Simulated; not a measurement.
DFT, PBE, plane waves, the program's default PAW files: bcc W, 1 atom. Basis and mesh were picked for this test and aren't claimed converged.

* **cell**: 2.74, 2.74, 2.74 Å; 109.5, 109.5, 109.5°
* **task**: phonons
* **k mesh**: 12×12×12
* **hamiltonian.xc**: pbe
* **kind of files**: paw
* **scf.occupations.method**: fermi_dirac
* **scf.occupations.width**: 0.1 eV
* **phonons.method**: dfpt
* **phonons.qmesh**: 2×2×2
* **memory maximum (--max-ram)**: 200GiB
* **accuracy**: medium (default)
* **basis.precision**: auto (default)
* **basis.xc_grid**: 2 (default)
* **scf.eigensolver.kind**: auto (default)
* **scf.mixing.algorithm**: auto (default)
* **scf.mixing.preconditioner**: auto (default)
* **scf.convergence.dr2_threshold**: 1e-11 (default)
* **scf.lower_state_search**: light (default)
* **k-points after symmetry**: 72
* **bands at the start**: 11
* **electrons**: 14
* **plane waves at Γ**: 321
* **cutoff (eV)**: 420
* **FFT grid**: 20×20×20
* **symmetry operations**: 48

Machine: one whole node, Arm Neoverse V2, 96 cores on 1 socket, no SMT, 1 L3 cache group; 94 cores' worth of CPU time may be used.

Each time is the median wall time of two to five repeats, run one at a time on the otherwise empty machine; start-up is included. Processes are pinned to neighbouring cores unless said otherwise. The build: release build for Arm (Neoverse V2), one process with threads; another build can shift the numbers. Scratch files lie in a memory file system.

Started as
```bash
OMP_NUM_THREADS=32 DFT_TIMINGS=1 dft run --backend cpu --threads 32 --max-ram 200GiB --events-out run.ndjson --runs-dir run.runs --progress --plain run.yaml
```
(32 threads, phonons.method = dfpt, phonons.qmesh = 2×2×2, phonons.supercell = not set) it takes 1.5 s and 8 SCF iterations (all cycles of the run, searches included).

Question: How long does it take after this change: phonons.method = fd, phonons.qmesh = not set, phonons.supercell = 2×2×2?

Answer: About 1.3 s (3 runs within 1 %): 1.1× as fast. What the program resolved moves too: eigensolver slots from 32 to 30, family of the preconditioner from none to Kerker, residual threshold (eV) from 1e-11 to 6.25e-12. SCF iterations (all cycles of the run, searches included) go from 8 to 16; applications of H to a band go from 172637 to 62991. The change alters what is computed, so the results aren't set side by side.

Keys are those of the program.
